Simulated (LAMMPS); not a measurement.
MD of SiC (zinc blende) at zero pressure over temperature, 512 atoms; each row names its start.

Level of theory: classical MD, pair style meam, file SiC.meam (LAMMPS).

| T (K), start | state | volume | enthalpy | first peak of g(r), C-Si | coordination number of C by Si | D(C) | D(Si) |
|---|---|---|---|---|---|---|---|
| 100, crystal | crystal; no diffusion seen in 21 ps | 10.3898 ± 0.0001 Å³/atom | -6.4067 ± 0.0001 eV/atom | 1.90 Å, height 33.5 | 4.00 (counted to 2.54 Å) | - | - |
| 200, crystal | crystal; no diffusion seen in 21 ps | 10.4225 ± 0.0001 Å³/atom | -6.3804 ± 0.0001 eV/atom | 1.90 Å, height 29.1 | 4.00 (counted to 2.58 Å) | - | - |
| 300, crystal | crystal; no diffusion seen in 21 ps | 10.4555 ± 0.0002 Å³/atom | -6.3543 ± 0.0002 eV/atom | 1.90 Å, height 25.8 | 4.00 (counted to 2.58 Å) | - | - |
| 1300, crystal | crystal; no diffusion seen in 21 ps | 10.8020 ± 0.0009 Å³/atom | -6.0866 ± 0.0003 eV/atom | 1.91 Å, height 13.3 | 4.00 (counted to 2.70 Å) | - | - |
| 1740, crystal | crystal; no diffusion seen in 21 ps | 10.966 ± 0.002 Å³/atom | -5.9656 ± 0.0005 eV/atom | 1.92 Å, height 11.3 | 4.00 (counted to 2.70 Å) | - | - |
| 2180, crystal | crystal; no diffusion seen in 21 ps | 11.146 ± 0.001 Å³/atom | -5.839 ± 0.001 eV/atom | 1.93 Å, height 10.2 | 4.00 (counted to 2.70 Å) | - | - |
| 2610, crystal | crystal; no diffusion seen in 21 ps | 11.328 ± 0.001 Å³/atom | -5.712 ± 0.001 eV/atom | 1.93 Å, height 9.1 | 4.00 (counted to 2.70 Å) | - | - |
| 3040, crystal | crystal; no diffusion seen in 21 ps | 11.522 ± 0.002 Å³/atom | -5.584 ± 0.001 eV/atom | 1.94 Å, height 8.7 | 4.00 (counted to 2.74 Å) | - | - |
| 3480, crystal | crystal; no diffusion seen in 21 ps | 11.755 ± 0.008 Å³/atom | -5.441 ± 0.005 eV/atom | 1.95 Å, height 8.0 | 4.00 (counted to 2.78 Å) | - | - |
| 1600, melt | slow or partial motion within 42 ps, no clear phase | 11.80 ± 0.01 Å³/atom | -5.357 ± 0.005 eV/atom | 2.02 Å, height 5.8 | 3.47 (counted to 2.54 Å) | - | - |
| 2030, melt | slow or partial motion within 42 ps, no clear phase | 11.88 ± 0.04 Å³/atom | -5.264 ± 0.005 eV/atom | 2.03 Å, height 5.5 | 3.71 (counted to 2.58 Å) | - | - |
| 2320, melt | slow or partial motion within 42 ps, no clear phase | 11.958 ± 0.004 Å³/atom | -5.185 ± 0.004 eV/atom | 2.04 Å, height 5.3 | 3.67 (counted to 2.58 Å) | - | - |
| 2610, melt | liquid | 12.11 ± 0.04 Å³/atom | -5.075 ± 0.002 eV/atom | 2.05 Å, height 5.0 | 3.89 (counted to 2.62 Å) | - | - |
| 2900, melt | liquid | 12.24 ± 0.03 Å³/atom | -4.950 ± 0.005 eV/atom | 2.07 Å, height 4.7 | 3.84 (counted to 2.62 Å) | (9.2 ± 0.6) × 10^-6 cm²/s | (6.8 ± 0.5) × 10^-6 cm²/s |
| 3190, melt | liquid | 12.44 ± 0.02 Å³/atom | -4.815 ± 0.002 eV/atom | 2.08 Å, height 4.4 | 3.85 (counted to 2.66 Å) | (1.56 ± 0.08) × 10^-5 cm²/s | (1.32 ± 0.05) × 10^-5 cm²/s |
| 3620, melt | liquid | 12.78 ± 0.01 Å³/atom | -4.626 ± 0.005 eV/atom | 2.09 Å, height 3.9 | 3.80 (counted to 2.66 Å) | (3.6 ± 0.2) × 10^-5 cm²/s | (2.7 ± 0.1) × 10^-5 cm²/s |
| 3770, melt | liquid | 12.91 ± 0.01 Å³/atom | -4.558 ± 0.002 eV/atom | 2.10 Å, height 4.0 | 3.86 (counted to 2.70 Å) | (4.2 ± 0.2) × 10^-5 cm²/s | (3.54 ± 0.10) × 10^-5 cm²/s |
| 4060, melt | liquid | 13.27 ± 0.02 Å³/atom | -4.424 ± 0.003 eV/atom | 2.12 Å, height 3.9 | 3.82 (counted to 2.74 Å) | (6.5 ± 0.2) × 10^-5 cm²/s | (5.2 ± 0.3) × 10^-5 cm²/s |
| 4640, melt | liquid | 14.08 ± 0.03 Å³/atom | -4.154 ± 0.005 eV/atom | 2.13 Å, height 3.4 | 3.71 (counted to 2.78 Å) | (1.11 ± 0.06) × 10^-4 cm²/s | (1.07 ± 0.05) × 10^-4 cm²/s |

Caution (rows 100, crystal; 200, crystal; 300, crystal): nuclei are classical, which matters for such light atoms.

Caution (rows 3480, crystal; 2030, melt; 2320, melt; 3190, melt): enthalpy drifts during the constant-pressure average: a transition or slow ageing; fluctuation values are void.

Caution (rows 2610, melt; 2900, melt; 3190, melt; 3620, melt; 3770, melt; 4060, melt; 4640, melt): at ambient pressure real SiC sublimes or decomposes before or as it melts, so this liquid is the model's.

Caution (rows 2610, melt; 2900, melt; 3190, melt): this liquid lies under the melting point of about 3560 K that MEAM SiC.meam gives, so it is undercooled.

From the crystal rows between 100 and 300 K, estimate the mean linear expansion coefficient and the heat capacity. The slope of ln V over three gives 11 × 10^-6 /K, and dH/dT = 3.0 kB/atom. Nuclei are classical here, so the heat capacity stays near 3 kB/atom, where a real crystal's falls off below its Debye temperature.

Fit an Arrhenius law to the diffusion of C in the liquid. ln D against 1/T from 2900 to 4640 K gives an activation energy of 1.69 eV and D0 = 0.0079 cm²/s.

Fit an Arrhenius law to the diffusion of Si in the liquid. ln D against 1/T from 2900 to 4640 K gives an activation energy of 1.82 eV and D0 = 0.0096 cm²/s.

States go by the mean squared displacement: a species diffuses where it passes 1.5 Å², still rises and gives D over 1e-6 cm²/s; a crystal has left its structure where atoms lie 0.35 Å off their sites on average or a cubic box changes its shape by 3 %, or the axial ratios of another lie 8 % off the starting cell's, which the potential's own relaxation can also do.

Errors of D are the spread over four groups of atoms in one short run; a floor of about 5 %, a picked value, is safer.

Uncertainties are statistical and leave out the potential's own error.
